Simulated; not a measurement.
# Layer couplings of CdSe

Some of 13 computed stackings. The model is E = E0 − Σ J_n ⟨s_i s_(i+n)⟩ a layer, n up to 3.

Values marked by level come from PBE (plane waves to 420 eV, PAW); HSE06 (plane waves to 420 eV, PAW). Geometries and values that name no level are of the first. No spin–orbit coupling; PBE gaps are too small against experiment. HSE06 ran on meshes of its own (6×6×3); its edges and gaps are taken over the mesh and over extra points off it, mostly where PBE has its edges.

| Hägg sequence | E − E(3C) (meV a layer) |
|---|---|
| ---+--+ | +1.3 |
| ---++ | +0.9 |
| ----++ | +0.7 |
| --+-++-+ | +1.6 |
| ---+ | +1.2 |
| ---+++ | +0.8 |
| --+ | +1.5 |
| ----+-+ | +1.3 |
| -+ | +2.3 |

**Question.** Fit the couplings to all stackings.

**Answer.** J1 = +1.1, J2 = 0.0, J3 = 0.0 meV, rms error 0.0 meV a layer.
